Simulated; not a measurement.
Starting structure for W on the 1x1 (111) surface of fcc Cu, one in a 2x2 cell, started at the site 'hollow Cu-Cu-Cu over Cu at depth 4.1 Å'.

```yaml
crystal:
  lattice:
    - [5.13360, 0.00000, 0.00000]
    - [-2.56680, 4.44582, 0.00000]
    - [0.00000, 0.00000, 25.50000]
  atoms:
    - { symbol: Cu, position: [0.16667, 0.33333, 0.37817] }
    - { symbol: Cu, position: [0.16667, 0.83333, 0.37817] }
    - { symbol: Cu, position: [0.66667, 0.33333, 0.37817] }
    - { symbol: Cu, position: [0.66667, 0.83333, 0.37817] }
    - { symbol: Cu, position: [0.33333, 0.16667, 0.45940] }
    - { symbol: Cu, position: [0.33333, 0.66667, 0.45940] }
    - { symbol: Cu, position: [0.83333, 0.16667, 0.45940] }
    - { symbol: Cu, position: [0.83333, 0.66667, 0.45940] }
    - { symbol: Cu, position: [0.00000, 0.00000, 0.54060] }
    - { symbol: Cu, position: [0.00000, 0.50000, 0.54060] }
    - { symbol: Cu, position: [0.50000, 0.00000, 0.54060] }
    - { symbol: Cu, position: [0.50000, 0.50000, 0.54060] }
    - { symbol: Cu, position: [0.16667, 0.33333, 0.62183] }
    - { symbol: Cu, position: [0.16667, 0.83333, 0.62183] }
    - { symbol: Cu, position: [0.66667, 0.33333, 0.62183] }
    - { symbol: Cu, position: [0.66667, 0.83333, 0.62183] }
    - { symbol: W, position: [0.33333, 0.16667, 0.72536] }
```

Method: PBE (plane waves to 420 eV, PAW).

Set-up: 17 atoms, 6.2 Å thick at the start under the adsorbate (thin: gaps and levels are the slab's own); mesh 6x6x1; 0.1 eV smearing; dipole correction on; 8 atoms held, the rest relaxed; symmetry of the start imposed; spin-polarised, no spin-orbit, no U, no dispersion correction. Held atoms (counted from 1): 1, 2, 3, 4, 5, 6, 7, 8.

Which atoms move most when this structure relaxes, how far, and what energy is gained?

the energy falls by 1.01 eV. The run ends with a moment of 3.7 μB a cell. At the end W is bonded to 3 Cu at 2.47 Å, with the next Cu at 3.34 Å. In PBE this state is, or lies within 0.03 eV of, the lowest of the starts that converged. Moves over a fifth of the largest (Å, atoms counted from 1):

```tsv
atom	Δx	Δy	Δz
W17	0.00	0.00	-0.71
Cu16	0.00	0.00	0.39
```

Path of the relaxation:

```csv
step,E − E_final (eV),largest force component (eV/Å)
1,1.009,1.928
2,0.598,1.844
3,0.229,1.237
4,0.073,0.285
5,0.012,0.139
6,0.000,0.035
7,0.000,0.023
```
